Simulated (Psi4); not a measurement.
Psi4 1.11, HF/def2-svp, scf_type pk: Cr(S)2(OH)(NH2) ([NH2][Cr]([OH])(=[S])=[S]), 8 atoms. The geometry is a generated start, not checked to be a minimum at this level.

```
Quantity                                          Value
-----------------------  ------------------------------
task                                             energy
method                                              scf
basis                                          def2-svp
memory                                             7 GB
e_convergence                                     1e-08
d_convergence                                     1e-07
guess                    auto, which took SAD (default)
diis_max_vecs                              10 (default)
scf_initial_accelerator                 adiis (default)
basis functions                                     110
```

```xyz
8

Cr     0.4566    -0.0771    -0.1390
S      1.9102     1.1874     0.6065
S      1.1925    -1.9948     0.0749
O      0.1209     0.2584    -1.7658
H     -0.0648     0.4154    -2.6924
N     -0.8909     0.0352     1.0639
H     -1.1653     0.8766     1.5673
H     -1.5591    -0.7011     1.2847
```
Charge 0, spin multiplicity 1.

The reference run uses exact four-centre integrals (scf_type = pk). Each setting ran once; only counts and results are compared.

Settings tried, all else as in the reference:
- scf_type = cd, cholesky_tolerance = 0.0001 (default)
- scf_type = cd, cholesky_tolerance = 0.001
- scf_type = direct
- scf_type = dfdirj+link
- scf_type = dfdirj+snlink
- scf_type = cd, cholesky_tolerance = 1e-05
- scf_type = cd, cholesky_tolerance = 1e-06
- scf_type = mem_df

**Question.** Which settings reproduce the reference to 1.0 meV/atom in energy?

**Answer.** Within it: scf_type = direct; scf_type = cd, cholesky_tolerance = 1e-06; scf_type = dfdirj+snlink; scf_type = dfdirj+link; scf_type = cd, cholesky_tolerance = 1e-05; scf_type = cd, cholesky_tolerance = 0.0001 (default); scf_type = mem_df. Outside: scf_type = cd, cholesky_tolerance = 0.001.

```
setting                                               energy against the reference
----------------------------------------------------  ----------------------------
scf_type = direct                                             under 0.001 meV/atom
scf_type = cd, cholesky_tolerance = 1e-06                          +0.058 meV/atom
scf_type = dfdirj+snlink                                            −0.25 meV/atom
scf_type = dfdirj+link                                              −0.26 meV/atom
scf_type = cd, cholesky_tolerance = 1e-05                           +0.40 meV/atom
scf_type = cd, cholesky_tolerance = 0.0001 (default)                +0.52 meV/atom
scf_type = mem_df                                                   +0.60 meV/atom
scf_type = cd, cholesky_tolerance = 0.001                             +30 meV/atom
```

Total energies are compared; such shifts often cancel in part in energy differences. The DFDIRJ builders fit J, which adds its shift to that of exchange. No test of the SCF solution's stability was run. Also tried and not ranked: scf_type = dfdirj+cosx (ended without SCF convergence in 100 iterations); scf_type = cd, cholesky_tolerance = 0.01 (possibly another state); scf_type = dfdirj+cosx, cosx_radial_points_final = 25, cosx_spherical_points_final = 50 (ended without SCF convergence in 100 iterations); scf_type = dfdirj+cosx, cosx_radial_points_final = 50, cosx_spherical_points_final = 194 (ended without SCF convergence in 100 iterations); scf_type = dfdirj+cosx, cosx_radial_points_final = 75, cosx_spherical_points_final = 302 (ended without SCF convergence in 100 iterations). The tolerance is a choice made for this comparison.
